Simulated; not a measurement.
cubic perovskite BaSnO3, (001) cell (untilted and non-polar, as the cell's symmetry holds it, where a distortion can lie lower), on its own PBE lattice.

```
CELL_PARAMETERS angstrom
      4.17602     0.00000     0.00000
      0.00000     4.17602     0.00000
      0.00000     0.00000     4.17602
ATOMIC_POSITIONS crystal
  Ba 0.00000 0.00000 0.00000
  O  0.50000 0.50000 0.00000
  Sn 0.50000 0.50000 0.50000
  O  0.50000 0.00000 0.50000
  O  0.00000 0.50000 0.50000
```

Methods: PBE (plane waves to 420 eV, PAW); HSE06 (plane waves to 420 eV, PAW). Geometries and values that name no level are of the first. Scalar-relativistic, without spin–orbit coupling. Its k-point mesh 8×8×8, Fermi–Dirac width 0.01 eV. HSE06 ran on meshes of its own (5×5×5); its edges and gaps are taken over the mesh and over extra points off it, mostly where PBE has its edges.

All levels ran on one geometry.

```
level   mesh  gap (eV)  valence edge over the mean potential (eV)  conduction edge (eV)
-----  -----  --------  -----------------------------------------  --------------------
PBE    8×8×8      0.48                                       3.10                  3.58
HSE06  5×5×5         ?                                          ?                     ?
```

Task: Some entries are withheld; supply them.

Result: 
- HSE06, gap (eV): 2.07
- HSE06, valence edge over the mean potential (eV): 1.92
- HSE06, conduction edge (eV): 3.99
